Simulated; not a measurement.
A 65-atom cell of H interstitial started at a bond centre in diamond, charge 0, off equilibrium (a step of a relaxation). Level of theory: PBE, PAW (plane waves to 420 eV). 2×2×2 shifted k-points, spin-polarised from a moment of 1 μB. The relaxation began from the geometry relaxed at the charge before, with small random moves. Other starts of this defect can end lower.

```
65
Lattice="7.143 0.000 0.000 0.000 7.143 0.000 0.000 0.000 7.143" Properties=species:S:1:pos:R:3 pbc="T T T"
C     -0.174    -0.164    -0.170
C      0.040     1.854     1.836
C      1.102     1.055     1.059
C      0.917     2.713     2.702
C      1.818     0.028     1.814
C      1.806     1.804     0.013
C      2.718     0.901     2.715
C      2.701     2.706     0.915
C     -0.003     0.002     3.568
C     -0.002     1.776     5.362
C      0.891     0.907     4.461
C      0.886     2.666     6.247
C      1.800    -0.001     5.361
C      1.794     1.799     3.581
C      2.679     0.873     6.243
C      2.683     2.685     4.477
C     -0.002     3.568     0.000
C     -0.015     5.345     1.771
C      0.891     4.446     0.890
C      0.891     6.257     2.671
C      1.793     3.568     1.791
C      1.784     5.356    -0.011
C      2.679     4.480     2.682
C      2.685     6.243     0.885
C      0.001     3.588     3.579
C      0.000     5.343     5.329
C      0.885     4.472     4.465
C      0.882     6.219     6.224
C      1.776     3.566     5.363
C      1.776     5.371     3.563
C      2.663     4.460     6.254
C      2.678     6.248     4.456
C      3.558    -0.007    -0.009
C      3.588     1.787     1.782
C      4.458     0.891     0.885
C      4.480     2.683     2.681
C      5.344    -0.007     1.751
C      5.360     1.767    -0.012
C      6.266     0.897     2.683
C      6.282     2.676     0.894
C      3.577     0.002     3.569
C      3.577     1.778     5.350
C      4.465     0.888     4.450
C      4.465     2.668     6.253
C      5.341    -0.003     5.312
C      5.367     1.780     3.557
C      6.210     0.879     6.194
C      6.248     2.680     4.454
C      3.573     3.572    -0.001
C      3.562     5.359     1.778
C      4.452     4.450     0.886
C      4.459     6.250     2.668
C      5.360     3.571     1.780
C      5.311     5.319    -0.011
C      6.250     4.468     2.665
C      6.168     6.186     0.846
C      3.572     3.575     3.574
C      3.559     5.347     5.348
C      4.463     4.459     4.458
C      4.444     6.222     6.234
C      5.349     3.556     5.346
C      5.349     5.352     3.552
C      6.237     4.446     6.246
C      6.245     6.251     4.451
H      0.106     0.437     0.764
```

### Question
Which atoms (counted from 1) feel the largest forces, and how much energy is released by the end of this relaxation?

### Answer

| atom | Fx | Fy | Fz | size (eV/Å) |
|---|---|---|---|---|
| C3 | -1.01 | 1.20 | 1.30 | 2.04 |
| H65 | 1.30 | 0.08 | -1.19 | 1.77 |
| C1 | -1.21 | -0.72 | -0.31 | 1.44 |
| C8 | 0.05 | -0.57 | -1.09 | 1.23 |
| C13 | -0.98 | -0.05 | -0.41 | 1.06 |
Relaxation lowers the energy by 0.67 eV.
